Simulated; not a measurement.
## LiTaO3, response to strain

The reference is LiTaO3 (space group R3c, No. 161).

```
CELL_PARAMETERS angstrom
      2.56833     1.48282     4.60031
     -2.56833     1.48282     4.60031
      0.00000    -2.96565     4.60031
ATOMIC_POSITIONS crystal
  Li 0.70482 0.70482 0.70482
  Li 0.20482 0.20482 0.20482
  Ta 0.98786 0.98786 0.98786
  Ta 0.48786 0.48786 0.48786
  O  0.62250 0.87186 0.26267
  O  0.87186 0.26267 0.62250
  O  0.26267 0.62250 0.87186
  O  0.76267 0.37186 0.12250
  O  0.37186 0.12250 0.76267
  O  0.12250 0.76267 0.37186
```

Cartesian axes are those of the cell as printed.

Strains are applied to the cell and any free atomic positions relax.

Calculations: r2SCAN (plane waves to 500 eV, PAW, no spin-orbit coupling).

Candidates:
(a) uniaxial strain ε_xx = −2.96 %
(b) strain tensor (xx, yy, zz, yz, xz, xy) = (+0.33, +0.62, +0.86, −0.23, −1.14, −1.27) %
(c) isotropic strain +3.88 %

Notes on the quantities. energy relative to the base: free energy F.

Question: Order them by energy relative to the base, highest first.

Answer: (c) isotropic strain +3.88 % (+49 meV/atom), (a) uniaxial strain ε_xx = −2.96 % (+7.2 meV/atom), (b) strain tensor (xx, yy, zz, yz, xz, xy) = (+0.33, +0.62, +0.86, −0.23, −1.14, −1.27) % (+4.8 meV/atom)

Whether these cells are dynamically stable was not tested.

The program is an electronic-structure code.
